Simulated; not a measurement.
Functionals compared on a constructed model of the (111) surface of silicon, (√3x√3)R30° Ag adatom at T4 (bottom of the slab: 3 H on 3 bottom sites), in the program (plane waves, PAW). The structure was relaxed with PBE; the other rows are single points on it. Cutoff 420 eV (500 eV for r2SCAN).

Model: 28-atom slab, 13.6 Å thick at the start with caps and adatoms (thin: gaps and levels are the slab's own), 5x5x1 mesh, Fermi-Dirac 0.025 eV, dipole correction, 6 atoms held, the rest relaxed; start symmetry kept, larger cells not searched; no spin (no spin-polarised run to compare, though such a face may carry moments), no spin-orbit, no U. The slab shows no gap on its mesh. In PBE it is, or lies within 0.01 eV a 1x1 cell of, the lowest of the 2 structures of its composition computed so far; subsurface sites and larger cells were not tried. These notes are the PBE run's.

| functional | work function of the top face (eV) | rough cost of the single point |
|---|---|---|
| PBE | 4.42 | – |
| r2SCAN | 4.43 | about 2.2 core-minutes (a rough figure) |

The program is a first-principles code.
